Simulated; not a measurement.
Level of theory: PBE (plane waves to 420 eV, PAW).

Electrostatic potential energy of an electron, averaged over planes parallel to the surface, in eV from the Fermi level, for Cl on the 1x1 (0001) surface of hcp Ti, one in a 2x1 cell, started at the site 'hollow Ti-Ti-Ti':

```tsv
z (Å)	V (eV)
5.20	4.38
5.49	4.38
5.78	4.37
6.07	4.36
6.36	4.35
6.64	4.31
6.93	4.24
7.22	4.11
7.51	3.87
7.80	3.42
8.09	2.60
8.38	1.17
8.67	-1.41
8.96	-6.22
9.24	-10.76
9.53	-12.79
9.82	-12.00
10.11	-8.56
10.40	-3.77
10.69	-1.41
10.98	-3.48
11.27	-8.21
11.56	-11.75
11.84	-12.61
12.13	-10.59
12.42	-6.01
12.71	-1.37
13.00	0.07
13.29	-1.43
13.58	-6.03
13.87	-10.56
14.16	-12.55
14.44	-11.66
14.73	-8.07
15.02	-3.31
15.31	-1.11
15.60	-3.12
15.89	-7.91
16.18	-11.66
16.47	-12.83
16.76	-11.27
17.04	-7.26
17.33	-3.28
17.62	-3.19
17.91	-4.37
18.20	-4.48
18.49	-2.80
18.78	0.26
19.07	2.73
19.36	3.62
19.64	3.95
19.93	4.08
20.22	4.12
20.51	4.14
20.80	4.15
21.09	4.15
21.38	4.15
21.67	4.15
21.96	4.15
22.24	4.15
22.53	4.15
```

Slab: 9 atoms, 6.8 Å thick at the start under the adsorbate (thin: gaps and levels are the slab's own); k 6x12x1, smearing 0.1 eV, dipole-corrected; 4 atoms held, the rest relaxed; symmetry of the start imposed; no spin, no spin-orbit, no U, no dispersion correction. At the end it is bonded to 3 Ti. In PBE it is, or lies within 0.03 eV of, the lowest of the starts that converged.

Near the atomic planes the potential is the smooth one of the PAW method, so the depth of the wells depends on the PAW potentials; the levels in the vacuum don't hang on this smoothing.

The vacuum level lies 4.15 eV above the Fermi level over the top face and 4.38 eV above it under the bottom face.
